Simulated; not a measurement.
Problem. Name crystals whose logarithmic mean phonon energy lies between 23 and 36 meV and whose resistivity at 300 K lies between 12.1 and 18.8 μΩ·cm, by PBEsol, DFPT electron-phonon coupling, linearised Boltzmann equation.

Solution. Many crystals can fit; among those computed here:
- NbO (Pm-3m): 27 meV, 14.7 μΩ·cm
- W₂CoB₂ (Immm): 29 meV, 18.3 μΩ·cm

Metals; harmonic phonons alone scatter; means over directions. Halving the electron mesh moves these values by up to 6 %; q meshes are mostly untested. Some of the runs warned that the eigensolver left states short of its tolerance. Spin-orbit coupling is left out.

Formula and space group known from diffraction (Crystallography Open Database), not checked to be the room-temperature form: NbO (Pm-3m), W2CoB2 (Immm). Treated as nonmagnetic (a ferromagnetic start lost its moment, other orders weren't tried): W2CoB2 (Immm). The missing spin-orbit coupling matters most for W2CoB2 (Immm).
